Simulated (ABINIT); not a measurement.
# ABINIT run on BeO (P6_3mc, 4 atoms in the cell): self-consistent single point

Method: PBE, norm-conserving pseudopotentials (PseudoDojo nc-sr-05 PBE standard) (plane waves; ABINIT 10.0.3).

Input:

```
# BeO, PseudoDojo nc-sr-05 PBE standard
pp_dirpath "./"
pseudos "Be.upf, O.upf"
acell 2.6919001244 2.6919001244 4.3668600000 Angstrom
rprim
         0.5000000000   -0.8660254038    0.0000000000
         0.5000000000    0.8660254038    0.0000000000
         0.0000000000    0.0000000000    1.0000000000
natom 4
ntypat 2
znucl 4 8
typat 1 1 2 2
xcart
         1.3459500622   -0.7770846307    2.1834300000
         1.3459500622    0.7770846307    0.0000000000
         1.3459500622   -0.7770846307    3.8341030800
         1.3459500622    0.7770846307    1.6506730800
      Angstrom
ecut 44
occopt 3
tsmear 0.00183747
nband 15
kptopt 1
ngkpt 6 6 3
nshiftk 1
shiftk 0 0 0
nstep 60
toldfe 1.0e-09
prtwf 0
prtden 0
enunit 1
```

Output, abridged:

```
 Symmetries : space group P6_3 m c (#186); Bravais hP (primitive hexag.)

 -outvars: echo values of preprocessed input variables --------
            acell      5.0869540122E+00  5.0869540122E+00  8.2521694607E+00 Bohr
             ecut      4.40000000E+01 Hartree
           enunit           1
              ixc     -101130
         kptrlatt        6    0    0      0    6    0      0    0    3
          kptrlen      2.47565084E+01
            natom           4
            nband          15
            ngfft          32      32      50
             nkpt          14
            nstep          60
             nsym          12
           ntypat           2
           occopt           3
            rprim      5.0000000000E-01 -8.6602540380E-01  0.0000000000E+00
                       5.0000000000E-01  8.6602540380E-01  0.0000000000E+00
                       0.0000000000E+00  0.0000000000E+00  1.0000000000E+00
          spgroup         186
           toldfe      1.00000000E-09 Hartree
           tsmear      1.83747000E-03 Hartree
            typat      1  1  2  2
             xred      6.6666666667E-01  3.3333333333E-01  5.0000000000E-01
                       3.3333333333E-01  6.6666666667E-01  0.0000000000E+00
                       6.6666666667E-01  3.3333333333E-01  8.7800000000E-01
                       3.3333333333E-01  6.6666666667E-01  3.7800000000E-01
            znucl        4.00000    8.00000

== DATASET  1 ==================================================================

 Real(R)+Recip(G) space primitive vectors, cartesian coordinates (Bohr,Bohr^-1):
 R(1)=  2.5434770 -4.4054314  0.0000000  G(1)=  0.1965813 -0.1134963  0.0000000
 R(2)=  2.5434770  4.4054314  0.0000000  G(2)=  0.1965813  0.1134963  0.0000000
 R(3)=  0.0000000  0.0000000  8.2521695  G(3)=  0.0000000  0.0000000  0.1211803
 Unit cell volume ucvol=  1.8493299E+02 bohr^3
 Angles (23,13,12)=  9.00000000E+01  9.00000000E+01  1.20000000E+02 degrees

 getcut: wavevector=  0.0000  0.0000  0.0000  ngfft=  32  32  50
         ecut(hartree)=     44.000   => boxcut(ratio)=   2.02913

12 -101130 1 -1 1358                          pspcod,pspxc,lmax,lloc,mmax
     nproj     2     2     0

12 -101130 2 -1 936                           pspcod,pspxc,lmax,lloc,mmax
     nproj     2     2     1

   3.71730371E+02                                ecore*ucvol(ha*bohr**3)

_setup2: Arith. and geom. avg. npw (full set) are    2578.398    2578.373

--- !BeginCycle
solver: {iscf: 7, nstep: 60, nline: 4, wfoptalg: 0, }
tolerances: {toldfe: 1.00E-09, }
...

     iter   Etot(hartree)      deltaE(h)  residm     vres2
 ETOT  1  -61.061579567348    -6.106E+01 1.116E-01 3.533E+02
 ETOT  2  -61.122563986756    -6.098E-02 9.604E-03 3.230E+02
 ETOT  3  -61.228979682027    -1.064E-01 5.873E-03 7.526E-01
 ETOT  4  -61.229269922021    -2.902E-04 1.135E-03 5.535E-03
 ETOT  5  -61.229270236041    -3.140E-07 5.798E-04 3.382E-04
 ETOT  6  -61.229270269751    -3.371E-08 5.883E-04 4.909E-06
 ETOT  7  -61.229270270334    -5.826E-10 6.619E-04 1.345E-07
 ETOT  8  -61.229270270353    -1.925E-11 7.722E-04 4.895E-09

 At SCF step    8, etot is converged :
  for the second time, diff in etot=  1.925E-11 < toldfe=  1.000E-09

 Cartesian components of stress tensor (hartree/bohr^3)
  sigma(1 1)= -1.57687222E-04  sigma(3 2)=  0.00000000E+00
  sigma(2 2)= -1.57687223E-04  sigma(3 1)=  0.00000000E+00
  sigma(3 3)= -1.70664446E-04  sigma(2 1)=  0.00000000E+00

 ----iterations are completed or convergence reached----

 reduced coordinates (array xred) for    4 atoms
       0.666666666667      0.333333333333      0.500000000000
       0.333333333333      0.666666666667      0.000000000000
       0.666666666667      0.333333333333      0.878000000000
       0.333333333333      0.666666666667      0.378000000000
 cartesian forces (eV/Angstrom) at end:
    1      0.00000000000000     0.00000000000000     0.00433581069798
    2      0.00000000000000     0.00000000000000     0.00433581069798
    3     -0.00000000000000    -0.00000000000000    -0.00433581069798
    4      0.00000000000000     0.00000000000000    -0.00433581069798
 frms,max,avg= 2.5032815E-03 4.3358107E-03   0.000E+00  0.000E+00 -3.685E-03 e/A
 length scales=  5.086954012197  5.086954012197  8.252169460653 bohr
              =  2.691900124400  2.691900124400  4.366860000000 angstroms
 Fermi (or HOMO) energy (eV) =   8.09704   Average Vxc (eV)= -11.62197
 Eigenvalues (   eV  ) for nkpt=  14  k points:
 kpt#   1, nband= 15, wtk=  0.00926, kpt=  0.0000  0.0000  0.0000 (reduced coord)
 -92.86841  -92.86565  -15.02683  -13.19041   -2.63253    2.61525    2.61525    3.59329
   3.59329    3.64136   11.38867   15.38435   18.03763   18.03763   18.72926
 prteigrs : prtvol=0 or 1, do not print more k-points.

--- !EnergyTerms
comment             : Components of total free energy in Hartree
kinetic             :  4.01417916284991E+01
hartree             :  1.19736405782835E+01
xc                  : -1.34470058173465E+01
Ewald energy        : -3.85192130378178E+01
psp_core            :  2.01008143643862E+00
local_psp           : -4.02791007611151E+01
non_local_psp       : -2.31094642972947E+01
internal            : -6.12292702703528E+01
'-kT*entropy'       :  1.56799433747670E-15
total_energy        : -6.12292702703528E+01
total_energy_eV     : -1.66613317679426E+03
band_energy         : -1.52169684721523E+01
...

-Cartesian components of stress tensor (GPa)         [Pressure=  4.7666E+00 GPa]
- sigma(1 1)= -4.63931747E+00  sigma(3 2)=  0.00000000E+00
- sigma(2 2)= -4.63931748E+00  sigma(3 1)=  0.00000000E+00
- sigma(3 3)= -5.02112050E+00  sigma(2 1)=  0.00000000E+00

 Calculation completed.
```

The run converged in 8 iterations.

The starting cell has typed, rounded lattice constants, without a prior relaxation at this level. Its lattice was rescaled by up to half a per cent. With a pressure of about 5 GPa the cell is away from its equilibrium volume at this level.
